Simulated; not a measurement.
# In2HgTe4, response to strain

Base system: In2HgTe4 (space group I-4, No. 82; a = 6.231 Å, c = 12.405 Å). Axes: x, y, z lie along a, b, c of the conventional cell.

Strains are applied to the cell and any free atomic positions relax.

All numbers come from PBEsol/PAW, no spin-orbit coupling.

Notes on the quantities. energy relative to the base: free energy F.

```json
[
 {"variant": "base", "band gap": "0.50 eV", "largest internal atomic displacement": "–", "energy relative to the base": "0 meV/atom", "volume per atom": "34.41 Å³"},
 {"variant": "uniaxial strain ε_xx = −2.25 %", "band gap": "___", "largest internal atomic displacement": "0.033 Å", "energy relative to the base": "+2.1 meV/atom", "volume per atom": "33.63 Å³"},
 {"variant": "uniaxial strain ε_xx = −1.50 %", "band gap": "___", "largest internal atomic displacement": "0.022 Å", "energy relative to the base": "+0.9 meV/atom", "volume per atom": "33.89 Å³"},
 {"variant": "uniaxial strain ε_xx = −0.75 %", "band gap": "0.48 eV", "largest internal atomic displacement": "___", "energy relative to the base": "+0.2 meV/atom", "volume per atom": "34.15 Å³"}
]
```

Task: What belongs in the blanks?

Result: 
- uniaxial strain ε_xx = −2.25 %, band gap: 0.45 eV
- uniaxial strain ε_xx = −1.50 %, band gap: 0.47 eV
- uniaxial strain ε_xx = −0.75 %, largest internal atomic displacement: 0.011 Å

With Hg and Te present, leaving out spin-orbit coupling can change the band edges. Semilocal Kohn–Sham gaps tend to fall short of experiment. Stability against distortions was not tested.
